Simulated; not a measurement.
# PBE against r2SCAN: LiH, uniaxial strain ε_yy = −2.18 %

Take LiH in the rock salt structure (space group Fm-3m, No. 225; a = 4.007 Å) as the base. Axes: x, y, z lie along the cube axes.

(Cell as relaxed with PBE.)

Levels (PAW, earlier PAW set): PBE (420 eV, without spin-orbit coupling); r2SCAN (500 eV, without spin-orbit coupling).

Each level relaxes its own structure.

| base | PBE | r2SCAN |
|---|---|---|
| volume per atom | 8.04 Å³ | 8.02 Å³ |
| lattice parameter a | 4.007 Å | 4.004 Å |
| band gap | 2.98 eV | 3.63 eV |

Now apply this change: uniaxial strain ε_yy = −2.18 %, all other strain components held at zero, atoms relaxed at fixed cell.

| quantity | PBE | r2SCAN |
|---|---|---|
| energy relative to the base (free energy F) | +1.1 meV/atom | ___ |
| electron mass | 0.12 mₑ along k, 1.0 mₑ across (at X) | ___ |
| smallest direct gap | 2.92 eV | ___ |

Task: What does r2SCAN give?

Result: 
- energy relative to the base (free energy F), r2SCAN: +1.1 meV/atom
- electron mass, r2SCAN: 0.13 mₑ along k, 0.98 mₑ across (at X)
- smallest direct gap, r2SCAN: 3.57 eV

PBE's smallest direct gap lies 0.65 eV below r2SCAN's; the two agree on the energy relative to the base. Neither level is exact; r2SCAN is the comparison here, not a measurement.

Effective masses come from finite differences of ±0.01 Å⁻¹. Along k means along the line from Γ to the band edge. Stability against distortions was not tested.
